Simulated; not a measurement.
The reference is V$_{3}$O$_{5}$ (space group C2/c, No. 15; a = 9.9614 Å, b = 4.9069 Å, c = 7.0197 Å, α = 90.00°, β = 112.26°, γ = 90.00°; ferromagnetic).

The values are results of DFT with PBEsol, PAW potentials and a 420 eV plane-wave cutoff, no spin-orbit coupling, not measurements.

Base values:

Volume per atom: 9.92 Å³
Largest site moment: 1.32 μB

Now apply this change: cell and atoms relaxed at a pressure of 3 GPa.

Task: What does the calculation give for the volume per atom and largest site moment after the change?

Result: The volume per atom shrinks by 0.156 Å³ to 9.77 Å³; the largest site moment decreases by 0.059 μB (1.32 μB → 1.27 μB).

The magnetic state is the one reached from the starting moments; the real material's order can differ, and small cells can't hold many antiferromagnetic ones. Load acts through the strain it causes; cell and atoms are relaxed under it. No phonon test of stability was made. No Hubbard U is applied, and correlation can decide whether such a compound is a metal. The base started in P-1 and relaxed to C2/c at this level.
